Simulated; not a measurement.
TiC: point defects

Start from a 16-atom supercell of TiC in the rock salt structure (space group Fm-3m, No. 225) at its relaxed geometry.

```xyz
16
Lattice="0.0000 4.3278 4.3278 4.3278 0.0000 4.3278 4.3278 4.3278 0.0000" Properties=species:S:1:pos:R:3 pbc="T T T"
C      0.0000     0.0000     0.0000
C      2.1639     2.1639     0.0000
C      2.1639     0.0000     2.1639
C      4.3278     2.1639     2.1639
C      0.0000     2.1639     2.1639
C      2.1639     4.3278     2.1639
C      2.1639     2.1639     4.3278
C      4.3278     4.3278     4.3278
Ti     2.1639     2.1639     2.1639
Ti     4.3278     4.3278     2.1639
Ti     4.3278     2.1639     4.3278
Ti     6.4917     4.3278     4.3278
Ti     2.1639     4.3278     4.3278
Ti     4.3278     6.4917     4.3278
Ti     4.3278     4.3278     6.4917
Ti     6.4917     6.4917     6.4917
```

One neutral defect a cell, atoms relaxed at fixed cell.

All numbers come from Kohn–Sham DFT with the r2SCAN functional, run with PAW and 500 eV plane waves, spin-orbit coupling left out.

| variant | pressure | largest displacement of a host atom from its site in the perfect cell |
|---|---|---|
| perfect supercell | 0.0 GPa | – |
| C vacancy | -0.9 GPa | 0.06 Å |
| C interstitial (started 1.69 Å from the nearest host atom) | 13.3 GPa | 0.26 Å |
| Ti started on a C site (antisite); it relaxed well off the site, along a body diagonal of the cubic cell | 19.2 GPa | 0.29 Å |
| H interstitial (started 1.69 Å from the nearest host atom) | 4.2 GPa | 0.07 Å |
| Sn on a C site, symmetric start | 32.7 GPa | 0.18 Å |

In so small a cell the defect repeats every few ångströms: this is an ordered compound, not a dilute defect. Defects with a symmetric start kept the site's symmetry and may sit on a saddle; the others started slightly shaken. All final runs are without spin polarisation.
